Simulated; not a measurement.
Levels about the gap of amorphous Si$_{30}$N$_{41}$La (72 atoms in a cell of 822 Å³, 3.14 g/cm³; zone centre alone, so wide bands show as single levels with stretches between that a denser mesh fills), at the geometry that PBE relaxed, where it gives 0.1 GPa on a denser mesh. Exact exchange is cut at the faces of this small cell, which leaves a finite-size error. The participation number counts the atoms over which a state spreads; weights are charges in smoothed Voronoi cells. The levels come from a single point, so bond lengths are those of that geometry. Method of the levels: HSE06, scalar-relativistic without spin-orbit coupling. Sampling: the zone centre alone; Fermi-Dirac width 0.01 eV; collinear spin, started from moments on atoms (the moments died out). At PBE the levels at the filled edge of the gap are localised (band-tail or defect states), and the nearest spread-out levels lie 2.5 eV apart at the zone centre.

The cell was made by melting and quenching with the CHGNet potential and then relaxed with DFT. N atoms were pushed apart under 1.9 Å during the dynamics, to hinder bonds among them. The hot cell started wider than the set density and was brought back towards it in steps. It is the lowest in DFT energy of 2 quenches. It is a model cell: composition and starting density were chosen by hand, and all elements were melted together. No dispersion term was used. Its density started from a set value of 3.14 and ended at 3.14 g/cm³. The simulated quench (nominally 300 K/ps over its main leg) is rapid and tends to freeze in more defects than a deposited or slowly cooled glass has. One small periodic cell is one sample of the glass; other quenches scatter about these values. The volume was free in the relaxation, at fixed shape. Stress components on the final sampling reach 5.8 GPa.

| E - E(highest filled), eV | filling | spin | participation number | largest on | weight N | weight Si | weight La |
|---|---|---|---|---|---|---|---|
| -0.34 | filled | dn | 14.3 | N, 3 neighbours | 0.90 | 0.10 | 0.01 |
| -0.17 | filled | up | 14.4 | N, 2 neighbours | 0.89 | 0.11 | 0.00 |
| -0.17 | filled | dn | 14.4 | N, 2 neighbours | 0.89 | 0.11 | 0.00 |
| -0.10 | filled | up | 8.9 | N, 2 neighbours | 0.89 | 0.11 | 0.00 |
| -0.10 | filled | dn | 8.9 | N, 2 neighbours | 0.89 | 0.11 | 0.00 |
| 0.00 | filled | up | 8.5 | N, 3 neighbours | 0.90 | 0.10 | 0.00 |
| 0.00 | filled | dn | 8.5 | N, 3 neighbours | 0.90 | 0.10 | 0.00 |
| 3.49 | empty | up | 10.4 | Si, 4 neighbours | 0.46 | 0.53 | 0.01 |
| 3.49 | empty | dn | 10.4 | Si, 4 neighbours | 0.46 | 0.53 | 0.01 |
| 4.10 | empty | dn | 14.2 | Si, 4 neighbours | 0.38 | 0.45 | 0.17 |
| 4.10 | empty | up | 14.2 | Si, 4 neighbours | 0.38 | 0.45 | 0.17 |
| 4.29 | empty | up | 33.1 | Si, 4 neighbours | 0.45 | 0.49 | 0.05 |
| 4.29 | empty | dn | 33.1 | Si, 4 neighbours | 0.45 | 0.49 | 0.05 |
| 4.50 | empty | dn | 9.8 | La, 5 neighbours | 0.38 | 0.33 | 0.30 |

Most localised among these is the filled level at -0.00 eV, on a N atom, which has 3 neighbours (Si 1.74 Å, Si 1.77 Å, Si 1.79 Å).
